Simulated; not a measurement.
Starting geometry of a relaxation of a model of amorphous alumina (Al$_{48}$O$_{72}$), as a machine-learned potential (CHGNet) and a short ab initio anneal left it, thermal displacements included (the thermostat lags, so the frame can be far hotter than the set 300 K). It is a model cell: composition and starting density were chosen by hand, and all elements were melted together.

```yaml
crystal:
  lattice:
    - [10.88349, 0.00000, 0.00000]
    - [0.00000, 10.88349, 0.00000]
    - [0.00000, 0.00000, 10.88349]
  atoms:
    - { symbol: Al, position: [0.01366, 0.11547, 0.55442] }
    - { symbol: Al, position: [0.77942, 0.73415, 0.71098] }
    - { symbol: Al, position: [0.76553, 0.48540, 0.28573] }
    - { symbol: Al, position: [0.71216, 0.22632, 0.73607] }
    - { symbol: Al, position: [0.22180, 0.73205, 0.78822] }
    - { symbol: Al, position: [0.04405, 0.67149, 0.53973] }
    - { symbol: Al, position: [0.12087, 0.05933, 0.80174] }
    - { symbol: Al, position: [0.48190, 0.70811, 0.63046] }
    - { symbol: Al, position: [0.26286, 0.69277, 0.06752] }
    - { symbol: Al, position: [0.07945, 0.04648, 0.11760] }
    - { symbol: Al, position: [0.58618, 0.89421, 0.30105] }
    - { symbol: Al, position: [0.34015, 0.49469, 0.77213] }
    - { symbol: Al, position: [0.98685, 0.53632, 0.10984] }
    - { symbol: Al, position: [0.25864, 0.22608, 0.59462] }
    - { symbol: Al, position: [0.30188, 0.74668, 0.36512] }
    - { symbol: Al, position: [0.85956, 0.97001, 0.80697] }
    - { symbol: Al, position: [0.44867, 0.15438, 0.38435] }
    - { symbol: Al, position: [0.84820, 0.29412, 0.45003] }
    - { symbol: Al, position: [0.19999, 0.49952, 0.22915] }
    - { symbol: Al, position: [0.12918, 0.35011, 0.93202] }
    - { symbol: Al, position: [0.81690, 0.11455, 0.02066] }
    - { symbol: Al, position: [0.66467, 0.88869, 0.02074] }
    - { symbol: Al, position: [0.34574, 0.50126, 0.47025] }
    - { symbol: Al, position: [0.00418, 0.28272, 0.21227] }
    - { symbol: Al, position: [0.42010, 0.95054, 0.98294] }
    - { symbol: Al, position: [0.83283, 0.74550, 0.20656] }
    - { symbol: Al, position: [0.00400, 0.78372, 0.96519] }
    - { symbol: Al, position: [0.08305, 0.37113, 0.46612] }
    - { symbol: Al, position: [0.07610, 0.78346, 0.25470] }
    - { symbol: Al, position: [0.21132, 0.01847, 0.34808] }
    - { symbol: Al, position: [0.70489, 0.05099, 0.47734] }
    - { symbol: Al, position: [0.85762, 0.85631, 0.46037] }
    - { symbol: Al, position: [0.38552, 0.46055, 0.03009] }
    - { symbol: Al, position: [0.05925, 0.50688, 0.72044] }
    - { symbol: Al, position: [0.50060, 0.69365, 0.89584] }
    - { symbol: Al, position: [0.49929, 0.41012, 0.23144] }
    - { symbol: Al, position: [0.55186, 0.62690, 0.39184] }
    - { symbol: Al, position: [0.56753, 0.68301, 0.15118] }
    - { symbol: Al, position: [0.48924, 0.32253, 0.65010] }
    - { symbol: Al, position: [0.30481, 0.20213, 0.13874] }
    - { symbol: Al, position: [0.31413, 0.95026, 0.60078] }
    - { symbol: Al, position: [0.42038, 0.23898, 0.90476] }
    - { symbol: Al, position: [0.68677, 0.23682, 0.25030] }
    - { symbol: Al, position: [0.64094, 0.30486, 0.99136] }
    - { symbol: Al, position: [0.70643, 0.49759, 0.59339] }
    - { symbol: Al, position: [0.83846, 0.51426, 0.87867] }
    - { symbol: Al, position: [0.58128, 0.95578, 0.71861] }
    - { symbol: Al, position: [0.96409, 0.25518, 0.74848] }
    - { symbol: O, position: [0.49884, 0.34259, 0.04192] }
    - { symbol: O, position: [0.52247, 0.26522, 0.30659] }
    - { symbol: O, position: [0.51708, 0.93571, 0.11851] }
    - { symbol: O, position: [0.30903, 0.90671, 0.43970] }
    - { symbol: O, position: [0.22572, 0.88568, 0.73706] }
    - { symbol: O, position: [0.77693, 0.97789, 0.94427] }
    - { symbol: O, position: [0.25766, 0.37144, 0.52580] }
    - { symbol: O, position: [0.07985, 0.39544, 0.31060] }
    - { symbol: O, position: [0.02876, 0.37854, 0.06357] }
    - { symbol: O, position: [0.19272, 0.08726, 0.50402] }
    - { symbol: O, position: [0.29751, 0.31377, 0.97005] }
    - { symbol: O, position: [0.25861, 0.53415, 0.08559] }
    - { symbol: O, position: [0.73806, 0.88867, 0.71909] }
    - { symbol: O, position: [0.65788, 0.39649, 0.19704] }
    - { symbol: O, position: [0.59427, 0.21392, 0.87094] }
    - { symbol: O, position: [0.37810, 0.78400, 0.97753] }
    - { symbol: O, position: [0.36416, 0.66216, 0.75463] }
    - { symbol: O, position: [0.16041, 0.73085, 0.93613] }
    - { symbol: O, position: [0.49633, 0.48407, 0.39376] }
    - { symbol: O, position: [0.42283, 0.20301, 0.55192] }
    - { symbol: O, position: [0.63303, 0.71904, 0.99772] }
    - { symbol: O, position: [0.12584, 0.94544, 0.24190] }
    - { symbol: O, position: [0.64031, 0.36233, 0.66992] }
    - { symbol: O, position: [0.08661, 0.62272, 0.20797] }
    - { symbol: O, position: [0.72580, 0.20347, 0.40869] }
    - { symbol: O, position: [0.64413, 0.64925, 0.54499] }
    - { symbol: O, position: [0.32693, 0.36423, 0.20376] }
    - { symbol: O, position: [0.96670, 0.41622, 0.81730] }
    - { symbol: O, position: [0.69793, 0.17145, 0.09823] }
    - { symbol: O, position: [0.86518, 0.03097, 0.51461] }
    - { symbol: O, position: [0.84817, 0.26824, 0.64293] }
    - { symbol: O, position: [0.28022, 0.10163, 0.72156] }
    - { symbol: O, position: [0.69855, 0.84504, 0.17690] }
    - { symbol: O, position: [0.42309, 0.48908, 0.62853] }
    - { symbol: O, position: [0.14207, 0.18035, 0.17577] }
    - { symbol: O, position: [0.08081, 0.19775, 0.86778] }
    - { symbol: O, position: [0.03217, 0.48882, 0.55107] }
    - { symbol: O, position: [0.46011, 0.88197, 0.63298] }
    - { symbol: O, position: [0.69009, 0.88504, 0.42727] }
    - { symbol: O, position: [0.55076, 0.93795, 0.87932] }
    - { symbol: O, position: [0.85081, 0.32960, 0.27817] }
    - { symbol: O, position: [0.33385, 0.10363, 0.29197] }
    - { symbol: O, position: [0.45484, 0.53369, 0.90256] }
    - { symbol: O, position: [0.40789, 0.68345, 0.48899] }
    - { symbol: O, position: [0.68601, 0.63850, 0.29080] }
    - { symbol: O, position: [0.10803, 0.65426, 0.68040] }
    - { symbol: O, position: [0.97032, 0.80050, 0.11040] }
    - { symbol: O, position: [0.10262, 0.97882, 0.96372] }
    - { symbol: O, position: [0.00141, 0.22974, 0.43622] }
    - { symbol: O, position: [0.84030, 0.17610, 0.85539] }
    - { symbol: O, position: [0.12551, 0.74914, 0.41693] }
    - { symbol: O, position: [0.91841, 0.80784, 0.32625] }
    - { symbol: O, position: [0.25711, 0.78906, 0.20507] }
    - { symbol: O, position: [0.38260, 0.32346, 0.76299] }
    - { symbol: O, position: [0.75769, 0.40795, 0.94917] }
    - { symbol: O, position: [0.77125, 0.44574, 0.45393] }
    - { symbol: O, position: [0.94401, 0.62109, 0.97067] }
    - { symbol: O, position: [0.47020, 0.55516, 0.13847] }
    - { symbol: O, position: [0.18640, 0.47147, 0.81951] }
    - { symbol: O, position: [0.55116, 0.03189, 0.36746] }
    - { symbol: O, position: [0.89854, 0.79992, 0.83735] }
    - { symbol: O, position: [0.99558, 0.02769, 0.71703] }
    - { symbol: O, position: [0.88859, 0.73615, 0.56840] }
    - { symbol: O, position: [0.62875, 0.11492, 0.64540] }
    - { symbol: O, position: [0.85288, 0.57463, 0.18059] }
    - { symbol: O, position: [0.93566, 0.12358, 0.11864] }
    - { symbol: O, position: [0.80671, 0.56668, 0.71925] }
    - { symbol: O, position: [0.26904, 0.56152, 0.35379] }
    - { symbol: O, position: [0.59292, 0.68880, 0.75333] }
    - { symbol: O, position: [0.48903, 0.75200, 0.28224] }
    - { symbol: O, position: [0.37677, 0.10918, 0.99885] }
    - { symbol: O, position: [0.08389, 0.24895, 0.63167] }
```

These are PBE, scalar-relativistic without spin-orbit coupling (plane waves to 420 eV, PAW) values and carry that method's errors. Sampling: the zone centre alone; Fermi-Dirac width 0.02 eV; no spin polarisation. The cell may change its volume and shape.

Neighbours within Al-Al 2.66 Å, Al-O 2.34 Å, O-O 1.58 Å count as bonded. Two cations that share two anions don't count as bonded, nor two that share one unless they lie closer than Al-Al 2.59 Å.

Problem. What does the relaxation do?

Solution. The energy falls by 169 meV/atom in 14 steps, and the largest force component goes from 5.49 to 0.025 eV/Å. Self-consistency was reached. The volume changes by +1.5 %, to 1308.2 Å³ (the energy change holds a step of up to some meV/atom where a fresh plane-wave basis is taken at the new cell). Stress components of up to 0.0 GPa stay. Mean coordination at one set of cut-offs (metal atoms count anions alone where O, N, F or Cl are present): Al 4.73 to 4.69, O 3.15 to 3.12.

Problem. Which 6 atoms move most, and how (Å, apart from the cell's own change and a common shift)?

Solution. 
| atom | dx | dy | dz |
|---|---|---|---|
| O117 | -0.43 | 0.61 | 0.22 |
| O58 | -0.51 | 0.14 | -0.33 |
| Al34 | 0.29 | -0.47 | -0.28 |
| O72 | 0.03 | 0.40 | -0.45 |
| O55 | -0.20 | -0.12 | -0.54 |
| O95 | -0.16 | 0.54 | -0.17 |
